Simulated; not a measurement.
Relaxation of the outer planes of the (210) (indexed on the two-atom tetragonal cell) surface of TiAl in its 1x1 cell (cut with top plane Ti, bottom plane Ti), outermost plane spacing 0.63 Å in the ideal cut (one of several cuts of this face), with 1 Ti a cell over the bulk's ratio.

The numbers are results of PBE (plane waves to 420 eV, PAW), not measurements.

Set-up: 17 atoms, Al8Ti9, 10.1 Å thick at the start (thin: gaps and levels are the slab's own); mesh 9x6x1; 0.1 eV smearing; dipole correction on; all atoms relaxed; held to the start's symmetry, so lower structures may exist; no spin, no spin-orbit, no U.

```csv
plane,atoms,bulk spacing to the next (Å),relaxed spacing (Å),change (%),rumpling (Å)
1,Ti,0.632,…,…,0.00
2,Al,0.632,0.592,-6.3,0.00
```

**Question.** Fill in the missing entries.

**Answer.** 
- 1, relaxed spacing (Å): 0.485
- 1, change (%): -23.2
